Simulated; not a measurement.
A computed series for WSi2: response to strain

Consider WSi2 (space group I4/mmm, No. 139; relaxed with 0.1 eV smearing).

```
CELL_PARAMETERS angstrom
     -1.61446     1.61446     3.93486
      1.61446    -1.61446     3.93486
      1.61446     1.61446    -3.93486
ATOMIC_POSITIONS crystal
  W  0.00000 0.00000 0.00000
  Si 0.33452 0.33452 0.00000
  Si 0.66548 0.66548 0.00000
```

Cartesian axes are those of the cell as printed.

Strains are applied to the cell and any free atomic positions relax; under biaxial strain the out-of-plane vector relaxes too; under stress the whole cell relaxes.

Levels (PAW): PBE (420 eV, scalar-relativistic without spin-orbit coupling); r2SCAN (500 eV, no spin-orbit coupling).

The base cell above is that of PBE; each level relaxes its own structures.

| case | shortest interatomic distance, PBE | shortest interatomic distance, r2SCAN |
|---|---|---|
| biaxial strain −1.64 %, plane normal [001], relaxed out of plane | 2.602 Å | 2.585 Å |
| biaxial strain +0.53 %, plane normal [001], relaxed out of plane | 2.598 Å | 2.572 Å |
| uniaxial stress, 8 GPa compression along x | 2.615 Å | 2.588 Å |
| uniaxial stress, 8 GPa tension along z | 2.633 Å | 2.614 Å |
| uniaxial stress, 0.5 GPa compression along z | 2.602 Å | 2.576 Å |

PBE lies above r2SCAN in every row, by 0.017 Å to 0.028 Å. Near ties aside, they put the cases in the same order.

Stability under load was not tested beyond the relaxation. All final runs are without spin polarisation.
